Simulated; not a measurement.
## A computed series for RuP2: pressure series

The parent structure is RuP₂ (space group Pnnm, No. 58; a = 5.1027 Å, b = 5.8686 Å, c = 2.8620 Å).

Cell and atoms are relaxed at each pressure.

The values are results of plane-wave PAW DFT at the PBEsol level (unnamed code 420 eV), without spin-orbit coupling, not measurements.

```csv
change,density,width of the top valence band,electron mass
base,6.32 g/cm³,1.34 eV,"0.39 mₑ along a, 1.5 mₑ along b, 0.68 mₑ along c (off the special points)"
pressure −2 GPa,6.25 g/cm³,1.30 eV,"0.40 mₑ along a, 1.6 mₑ along b, 0.71 mₑ along c (off the special points)"
pressure −1 GPa,6.29 g/cm³,1.32 eV,"0.39 mₑ along a, 1.6 mₑ along b, 0.70 mₑ along c (off the special points)"
pressure 0.3 GPa,6.33 g/cm³,1.35 eV,"0.39 mₑ along a, 1.5 mₑ along b, 0.68 mₑ along c (off the special points)"
pressure 0.7 GPa,6.34 g/cm³,1.36 eV,"0.39 mₑ along a, 1.5 mₑ along b, 0.68 mₑ along c (off the special points)"
pressure 1.5 GPa,6.36 g/cm³,1.37 eV,"0.39 mₑ along a, 1.5 mₑ along b, 0.67 mₑ along c (off the special points)"
pressure 3 GPa,6.41 g/cm³,1.40 eV,"0.38 mₑ along a, 1.5 mₑ along b, 0.65 mₑ along c (off the special points)"
pressure 5 GPa,6.47 g/cm³,1.44 eV,"0.38 mₑ along a, 1.4 mₑ along b, 0.63 mₑ along c (off the special points)"
pressure 7.5 GPa,6.54 g/cm³,1.48 eV,"0.37 mₑ along a, 1.4 mₑ along b, 0.61 mₑ along c (off the special points)"
pressure 10 GPa,6.60 g/cm³,1.52 eV,"0.38 mₑ along a, 1.2 mₑ along b, 0.52 mₑ along c (off the special points)"
```

The levels and masses belong to the bands next to the band gap. Load acts through the strain it causes; cell and atoms are relaxed under it. Effective masses come from finite differences of ±0.01 Å⁻¹. The electron masses at 10 GPa break the smooth trend of the lower pressures. Such a step can come from a change of the k-point at which the masses are taken, so it should not be read as the effect of pressure on one band minimum. Stability against distortions was not tested. No other phases were tried under pressure.
